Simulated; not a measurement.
ZnGeP2, response to strain

Base system: ZnGeP₂ in the chalcopyrite structure (space group I-42d, No. 122; a = 5.500 Å, c = 10.845 Å). Axes: x, y, z lie along a, b, c of the conventional cell.

Strains are applied to the cell and any free atomic positions relax.

Calculations: PBE, no SOC.

Candidates:
(a) uniaxial strain ε_xx = +3.00 %
(b) uniaxial strain ε_xx = +1.50 %
(c) uniaxial strain ε_xx = +2.25 %

Notes on the quantities. energy relative to the base: free energy F.

Q: Order them by energy relative to the base, highest first.

A: (a) uniaxial strain ε_xx = +3.00 % (+6.7 meV/atom), (c) uniaxial strain ε_xx = +2.25 % (+3.8 meV/atom), (b) uniaxial strain ε_xx = +1.50 % (+1.7 meV/atom)

Stability against distortions was not tested.
